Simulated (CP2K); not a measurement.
Worked example: self-consistent single point of a (001) slab of KBr (cut from a parent of space group no. 225; 4 atoms in the cell) in CP2K.

Level of theory: PBE, GPW, DZVP-MOLOPT-SR-GTH basis, GTH-PBE potentials (GTH_POTENTIALS) in CP2K.

```
CELL_PARAMETERS angstrom
      4.64357     0.00000     0.00000
     -4.64357     4.64357     0.00000
      0.00000     0.00000    17.28349
ATOMIC_POSITIONS crystal
  Br 0.00000 0.50000 0.59499
  Br 0.00000 0.00000 0.40501
  K  0.00000 0.00000 0.59499
  K  0.00000 0.50000 0.40501
```

Reference input (self-consistent single point, DFT PBE, GPW, DZVP-MOLOPT-SR-GTH basis, GTH-PBE potentials (GTH_POTENTIALS)): CUTOFF = 500 Ry; REL_CUTOFF = 50 Ry; SMEAR/METHOD = FERMI_DIRAC; ELECTRONIC_TEMPERATURE = 116.05 K; KPOINTS/SCHEME = MONKHORST-PACK 3 3 1; XC_FUNCTIONAL = PBE; Br/BASIS_SET = DZVP-MOLOPT-SR-GTH-q7; Br/POTENTIAL = GTH-PBE-q7; K/BASIS_SET = DZVP-MOLOPT-SR-GTH-q9; K/POTENTIAL = GTH-PBE-q9; METHOD = GPW; EPS_DEFAULT = 1e-11. This run's input differs from it in these lines:

```diff
@@ -39,3 +39,4 @@
     &KPOINTS
-      SCHEME MONKHORST-PACK 3 3 1
+      SCHEME MONKHORST-PACK 4 4 1
+      GAMMA_CENTERED T
     &END KPOINTS
```

Log, with long lists cut:

```
 SCF WAVEFUNCTION OPTIMIZATION

  Step     Update method      Time    Convergence         Total energy    Change
     1 NoMix/Diag. 0.30E+00      -     2.01840474       -83.5191553646 -8.35E+01
     2 Broy./Diag. 0.30E+00      -     0.06633889       -82.8305202494  6.89E-01
     3 Broy./Diag. 0.30E+00      -     0.08134263       -83.3110192559 -4.80E-01
     4 Broy./Diag. 0.30E+00      -     0.01095612       -83.5534253770 -2.42E-01
     5 Broy./Diag. 0.30E+00      -     0.00775026       -83.5506411904  2.78E-03
     6 Broy./Diag. 0.30E+00      -     0.00304280       -83.5766350841 -2.60E-02
   [... 10 lines left out ...]
    17 Broy./Diag. 0.30E+00      -     0.00000126       -83.6030931056  9.61E-06
    18 Broy./Diag. 0.30E+00      -     0.00000032       -83.6031018688 -8.76E-06
    19 Broy./Diag. 0.30E+00      -     0.00000021       -83.6031063646 -4.50E-06
    20 Broy./Diag. 0.30E+00      -     0.00000003       -83.6031076724 -1.31E-06
  *** SCF run converged in    20 steps ***

  Overlap energy of the core charge distribution:               0.00000000000000
  Self energy of the core charge distribution:               -169.53896985610078
  Core Hamiltonian energy:                                     39.46897420923877
  Hartree energy:                                              60.48356196836647
  Exchange-correlation energy:                                -14.01667399392971
  Electronic entropic energy:                                  -0.00000000000000
  Fermi energy:                                                -0.06165981628679

  Total energy:                                               -83.60310767242524
  Total energy (extrapolated to T->0):                        -83.60310767242524

   [... lines left out ...]

 STRESS| Analytical stress tensor [bar]
 STRESS|                        x                   y                   z
 STRESS|      x        1.28327880593E+03   1.49297107909E-01  -7.66688688700E-10
 STRESS|      y        1.49297107909E-01   1.28350562543E+03   4.44375951364E-10
 STRESS|      z       -7.66688688700E-10   4.44375951364E-10   1.40884889749E+03
 STRESS| 1/3 Trace                                             1.32521110962E+03
```

The run converged in 20 iterations. Against the reference run the free energy drops by 1.1 meV/atom, the largest force stays at 0.097 eV/Å and the gap on the mesh moves little (4.513 to 4.515 eV).

The starting cell has typed, rounded lattice constants, without a prior relaxation at this level. The slab is cut from that crystal, and its faces are unrelaxed. Its lattice was rescaled by up to half a per cent. Spin polarisation is off, as suits a closed-shell ionic salt with a non-polar face; a gap of a slab can lie between surface states. Values carry the incompleteness of an atom-centred basis.
